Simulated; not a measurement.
Run on MoS2 in 1T-type layers (3 atoms in the cell; R-3m, lowered to R3m by the moved atom): relaxation of the atoms. Mo is octahedrally coordinated and the run is metallic, unlike the semiconducting 3R polytype, which also has the space group R3m.

Method: LDA (PW92), default PAW files made with PBE (plane waves).

The change in words: one atom moved by 0.15 angstrom; relax: default → atoms; relax.f_tol: default → 0.02 eV/Å. Reference geometry:
```
CELL_PARAMETERS angstrom
      1.60286     0.92541     6.35696
     -1.60286     0.92541     6.35696
      0.00000    -1.85083     6.35696
ATOMIC_POSITIONS crystal
  Mo 0.00000 0.00000 0.00000
  S  0.24885 0.24885 0.24885
  S  0.75115 0.75115 0.75115
```

Reference input (self-consistent single point, DFT, LDA (PW92), plane waves, default PAW files made with PBE): basis.ecutwfc = 420 eV; kpoints.mp_grid.grid = 12 12 12; hamiltonian.xc = lda; hamiltonian.pseudopotentials = {kind: paw} (the program's default PAW files); scf.occupations.method = fermi_dirac; scf.occupations.width = 0.1 eV. This run's input differs from it in these lines:

```diff
@@ -6,3 +6,3 @@
   atoms:
-    - { symbol: Mo, position: [0.00000000, 0.00000000, 0.00000000] }
+    - { symbol: Mo, position: [0.00786500, 0.00786500, 0.00786500] }
     - { symbol: S, position: [0.24885000, 0.24885000, 0.24885000] }
@@ -18,2 +18,4 @@
   occupations: { method: fermi_dirac, width: 0.1 }
+relax:
+  f_tol: 0.02
 output:
```

Log, with long lists cut:

```
   [... SCF lines of the steps left out ...]
relax step   1: F+E_penalty+E_count = -6583.73553248 eV  Δ(F+E_penalty+E_count) = +0.000e0 eV  max|allowed force component| = 2.723e0 eV/Å  Δτ_max = 0.0000 Å  (6 SCF iters, dr2 threshold 1.00e-5 eV, accepted)
relax step   2: F+E_penalty+E_count = -6583.96608682 eV  Δ(F+E_penalty+E_count) = -2.306e-1 eV  max|allowed force component| = 8.762e-1 eV/Å  Δτ_max = 0.1648 Å  (5 SCF iters, dr2 threshold 1.00e-4 eV, accepted)
relax step   3: F+E_penalty+E_count = -6584.00120748 eV  Δ(F+E_penalty+E_count) = -3.512e-2 eV  max|allowed force component| = 1.486e-2 eV/Å  Δτ_max = 0.0516 Å  (4 SCF iters, dr2 threshold 4.80e-5 eV, accepted)
relax step   4: F+E_penalty+E_count = -6584.00120761 eV  Δ(F+E_penalty+E_count) = -1.270e-7 eV  max|allowed force component| = 1.492e-2 eV/Å  Δτ_max = 0.0000 Å  (3 SCF iters, accepted)
the relaxation is at rest under the 6 symmetry operations that the run kept from its start: a minimum is not shown …
Stability not checked: this state was not tested for a lower state beside it, because too few of the mixer's solves of this state at the end of the SCF gave a …
Free energy (F): -6584.001208 eV
Internal energy: -6583.954120 eV  (E = F + TS)
E sigma→0 (E₀):  -6583.977664 eV
Entropy (-TS):   -0.047088 eV (-15.696 meV/atom)
Fermi energy:    9.954306 eV
--- Forces (eV/Å), atoms counted from 1 ---
  atom   1  Mo     0.00000000     0.00000000     0.00434139
   [... lines left out ...]
  F+E_penalty+E_count = -6584.00120761 eV   max|allowed force component| = 1.492e-2 eV/Å
  atoms:
    - { symbol: Mo, position: [0.002614728984011411, 0.002614728984011411, 0.0026147289840114185] }
    - { symbol: S, position: [0.2547844685416087, 0.2547844685416087, 0.2547844685416087] }
    - { symbol: S, position: [0.75046580247438, 0.75046580247438, 0.75046580247438] }
```

The run converged.  The full log also holds: “iter 5 did not close the SCF: its close was put off for the readings that it lacked (scf_convergence_deferred on its scf_iter line)”.

Summary of the result:
- Free energy E − TS (on the zero of these files): -6584.0012 eV
- Fermi level (on the code's own zero): 9.95 eV
- Pressure: -4.66 GPa
- Largest force (vector length): 0.015 eV/Å
- Relaxation steps: 4

The starting cell comes from a database of computed structures (which also holds hypothetical and non-ambient phases and stackings), without a prior relaxation at this level. Its lattice was rescaled by up to half a per cent. For this run, on top of that: one atom moved by 0.15 angstrom. Spin polarisation is off. The relaxation keeps the symmetry of its start, so its end need not be a minimum. The program's pressure includes its estimate of the finite-basis (Pulay) stress.

Cost on one core of a shared machine: roughly 60 s.

Keys are those of the program.
